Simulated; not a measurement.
Step by step: formation energy of Na3Bi (P6₃/mmc) from the elements

Subject: the formation energy of Na3Bi (P6₃/mmc) from the elements. Reaction: 3 Na (bcc) + Bi (R-3m) → Na3Bi (P6₃/mmc). A negative value means that the right-hand side lies lower. The value is per atom of the solid.

Na3Bi (P6₃/mmc), 8 atoms in the cell. Conventional cell: a = b = 5.4766 Å, c = 9.7469 Å, α = β = 90.00°, γ = 120.00°.

The program with PAW potentials; structures come from PBE relaxations, nuclei static, no net charge. The program runs with its default PAW set. Other levels take these structures. The lattices are those relaxed with PBE, so at other levels the solids can be strained, which adds to the spread. A dispersion term (D3(BJ), or D4 for r2SCAN) was computed beside these levels and is taken off wherever the name lacks it. Spin-orbit coupling is left out.

Total energies of the cells in eV, at zero smearing width. They compare only within one column; the weights balance every element.

| cell | atoms | weight | PBE | RPBE |
|---|---|---|---|---|
| Na (bcc) | 1 | −6 | -1486.41625 | -1489.10233 |
| Bi (R-3m) | 2 | −1 | -24793.09826 | -24824.23463 |
| Na3Bi (P6₃/mmc) | 8 | +1 | -33714.72947 | -33761.89722 |

PBE: − 6 × (-1486.41625) − (-24793.09826) + (-33714.72947) = -3.134 eV; dividing by 8 atoms gives -0.39 eV/atom.

RPBE: − 6 × (-1489.10233) − (-24824.23463) + (-33761.89722) = -3.049 eV; dividing by 8 atoms gives -0.38 eV/atom.

What follows from the PBE value: A formula unit of Na3Bi has 4 atoms, so it forms with -0.3917 × 4 = -1.567 eV, or -151.2 kJ/mol at 96.485 kJ/mol per eV.
